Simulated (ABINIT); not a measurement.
Worked example: self-consistent single point of PbF4 (I4/mmm, 5 atoms in the cell) in ABINIT.

Method of the run: LDA (PW92), norm-conserving pseudopotentials (PseudoDojo nc-sr-04 LDA standard) (plane waves; ABINIT).

```
CELL_PARAMETERS angstrom
     -2.17509     2.17509     3.98494
      2.17509    -2.17509     3.98494
      2.17509     2.17509    -3.98494
ATOMIC_POSITIONS crystal
  Pb 0.00000 0.00000 0.00000
  F  0.74815 0.74815 0.00000
  F  0.25185 0.25185 0.00000
  F  0.50000 0.00000 0.50000
  F  0.00000 0.50000 0.50000
```

Reference input (self-consistent single point, DFT, PBEsol, plane waves, norm-conserving pseudopotentials (PseudoDojo nc-sr-04 PBEsol standard)): pseudos = [Pb.upf, F.upf]; ecut = 42 Ha; ixc = -116133; occopt = 1; ngkpt = 6 6 6; nshiftk = 1; shiftk = 0 0 0; potentials = PseudoDojo nc-sr-04 PBEsol standard; nband = 23; kptopt = 1; nstep = 80; toldfe = 1e-09 Ha. This run's input differs from it in these lines:

```diff
@@ -1,2 +1,2 @@
-# PbF4, PseudoDojo nc-sr-04 PBEsol standard
+# PbF4, PseudoDojo nc-sr-04 LDA standard
 pp_dirpath "./"
@@ -19,3 +19,3 @@
 ecut 42
-ixc -116133
+ixc 7
 occopt 1
```

Its files differ too (potentials: PseudoDojo nc-sr-04 PBEsol standard → PseudoDojo nc-sr-04 LDA standard).

Log, with long lists cut:

```
--- !BeginCycle
solver: {iscf: 7, nstep: 80, nline: 4, wfoptalg: 0, }
tolerances: {toldfe: 1.00E-09, }
...

     iter   Etot(hartree)      deltaE(h)  residm     vres2
 ETOT  1  -167.88671288739    -1.679E+02 3.272E-01 7.792E+02
 ETOT  2  -168.52411657132    -6.374E-01 3.861E-02 1.219E+02
 ETOT  3  -168.52545976193    -1.343E-03 3.544E-03 1.881E+02
 ETOT  4  -168.54460485320    -1.915E-02 2.346E-03 6.837E+00
 ETOT  5  -168.54519324230    -5.884E-04 7.450E-04 3.703E+00
   [... 3 lines left out ...]
 ETOT  9  -168.54572240971    -9.349E-09 1.306E-04 1.386E-05
 ETOT 10  -168.54572241092    -1.203E-09 2.378E-04 5.154E-07
 ETOT 11  -168.54572241095    -3.058E-11 1.286E-04 1.371E-08
 ETOT 12  -168.54572241097    -2.291E-11 1.635E-04 7.731E-10
 At SCF step   12, etot is converged :
  for the second time, diff in etot=  2.291E-11 < toldfe=  1.000E-09

 Cartesian components of stress tensor (hartree/bohr^3)
  sigma(1 1)=  1.91878759E-04  sigma(3 2)=  0.00000000E+00
  sigma(2 2)=  1.91878759E-04  sigma(3 1)=  0.00000000E+00
  sigma(3 3)=  2.62482100E-04  sigma(2 1)=  0.00000000E+00

 ----iterations are completed or convergence reached----

 reduced coordinates (array xred) for    5 atoms
       0.000000000000      0.000000000000      0.000000000000
       0.748149999988      0.748149999988      0.000000000000
       0.251850000012      0.251850000012      0.000000000000
       0.500000000000      0.000000000000      0.500000000000
       0.000000000000      0.500000000000      0.500000000000
 cartesian forces (eV/Angstrom) at end:
   [... lines left out ...]
 Fermi (or HOMO) energy (hartree) =  -0.08084   Average Vxc (hartree)=  -0.37067
   [... lines left out ...]
total_energy        : -1.68545722410971E+02
total_energy_eV     : -4.58636235048593E+03
band_energy         : -1.57654370817745E+01
...

-Cartesian components of stress tensor (GPa)         [Pressure= -6.3377E+00 GPa]
- sigma(1 1)=  5.64526703E+00  sigma(3 2)=  0.00000000E+00
- sigma(2 2)=  5.64526703E+00  sigma(3 1)=  0.00000000E+00
- sigma(3 3)=  7.72248869E+00  sigma(2 1)=  0.00000000E+00

 Calculation completed.
```

The run converged in 12 iterations. Against the reference run the pressure goes from -3.11 to -6.34 GPa, the largest force goes from 0.653 to 0.725 eV/Å and the gap on the mesh goes from 1.680 to 1.587 eV.

The starting cell comes from a database of computed structures (which also holds hypothetical and non-ambient phases and stackings), without a prior relaxation at this level. Its lattice was rescaled by a random factor within 2.5 % of one. Spin-orbit coupling is off. With a pressure of about -6 GPa the cell is away from its equilibrium volume at this level.

Cost on one core of a shared machine: roughly 4 min.
